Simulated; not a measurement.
**A constructed model of the (111) surface of fcc Al, a pseudomorphic layer of Ge in the host's stacking (bottom of the slab: a bare face, its two planes held)**

The numbers are results of PBE (plane waves to 420 eV, PAW), not measurements.

Model: 7-atom slab, 13.6 Å thick at the start with caps and adatoms (thin: gaps and levels are the slab's own), 15x15x1 mesh, Fermi-Dirac 0.1 eV, dipole correction, 2 atoms held, the rest relaxed; symmetry of the start imposed; no spin, no spin-orbit, no U. It is one candidate, not shown to be the stable structure of the face.

* **work function of the top face**: 4.27 eV
* **energy released by relaxation**: 0.31 eV
* **cost**: roughly 50 core-seconds
